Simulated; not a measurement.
**KNbO3: O interstitial (started 1.73 Å from the nearest host atom), symmetric start**

The reference is a 20-atom supercell of KNbO$_{3}$ in the cubic perovskite structure (space group Pm-3m, No. 221; a = 3.987 Å) at its relaxed geometry.

Modification: one O atom is added in an open site, starting 1.73 Å from the nearest host atom, atoms relaxed at fixed cell.

Computed with PBEsol (PAW; 420 eV plane waves; spin-orbit coupling left out), earlier PAW set. Γ-centred 4×4×4 mesh, Fermi–Dirac width 0.01 eV.

The pressure goes from zero to 9.1 GPa and the gap of the supercell falls by 0.75 eV to 0.78 eV. The total moment of the cell amounts to 2.0 μB and the largest displacement of a host atom from its site in the perfect cell is 0.46 Å. The final site of the added atom is 1 Nb at 1.88 Å and 4 K at 2.18–3.24 Å (trigonal bipyramidal).

Cost of the whole job for the changed cell (relaxation, final SCF and bands): around 14 core-minutes (rough).

The magnetic state is the one reached from the starting moments; the real material's order can differ, and small cells can't hold many antiferromagnetic ones. The cell is small, so the values are those of an ordered compound at a high defect concentration; dilute-limit values will differ. The defect started on the symmetric site and kept its symmetry, so it may sit on a saddle. Where the two band edges lie in opposite spin channels, the gap is a spin-flip gap. Many cubic perovskites are stable only at high temperature; tilts and polar distortions were not tested. The defect cell is spin-polarised and ends with 2.0 μB. This is not the structure that KNbO3 has at room temperature and ambient pressure.
